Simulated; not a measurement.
The starting structures come from a database of crystals and need not be the phases stable at ambient conditions.

Consider the following.

```
CELL_PARAMETERS angstrom
      4.50617     0.00000     0.00000
      0.00000     6.34882     0.00000
      0.00000     0.00000     4.50617
ATOMIC_POSITIONS crystal
  Al 0.00000 0.00000 0.00000
  In 0.50000 0.50000 0.50000
  Sb 0.50000 0.76663 0.00000
  Sb 0.00000 0.23337 0.50000
```

Space group of this cell: P-4m2. The cell is taken as given.

Computed with r2SCAN (plane waves, PAW).

The current runs along the normal of the first two printed vectors; no spin-orbit coupling. Scaled by the factor s: all lengths (ions clamped). Meshes 8×6×8 and 8×6 across the current in all rows.

```csv
s,mean pressure (GPa),band gap (eV)
0.98,3.3,?
1.00,-0.1,0.94
1.02,-2.6,0.53
```

Q: Take the slope of the band gap against ln s from the two given rows, extrapolate to s = 0.98, and say what the run there gives.

A: Slope = (0.53 − 0.94) / ln 1.02 = -20.7 eV. The line gives 0.94 + (-20.7) × ln 0.98 = 1.36 eV. The run gives 1.11 eV, 0.25 eV under the line: the rise falls short by about 60 % of the predicted step.
